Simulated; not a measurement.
TiGe₂ (model structure, started from the C54 type, Fddd, No. 70, 6 atoms in the cell): properties by level of theory

```
level (code)         volume per atom (Å³/atom)  formation enthalpy (eV/atom)
-------------------  -------------------------  ----------------------------
PBE                             16.15                        -0.422
PBEsol                          15.49                        -0.525
PBE-D3(BJ)                      15.45                        -0.521
```

Caveats: the relaxation could not lower the start's symmetry, so the cell can be a saddle point above a distorted one (PBE-D3(BJ)). The program's density-functional and Hartree–Fock values are scalar-relativistic unless marked +SOC, with PAW data made under PBE.

The computed numbers hold no vibrational or temperature effects.

The model structure was made by putting Ti and Ge into the C54 prototype. It matches the filed structure mp-567889 of the Materials Project, from which the PBE-D3(BJ) formation enthalpy was computed. Vibrations were not checked, so it can be a saddle point held by its symmetry.

The program is a quantum-chemistry and plane-wave code.
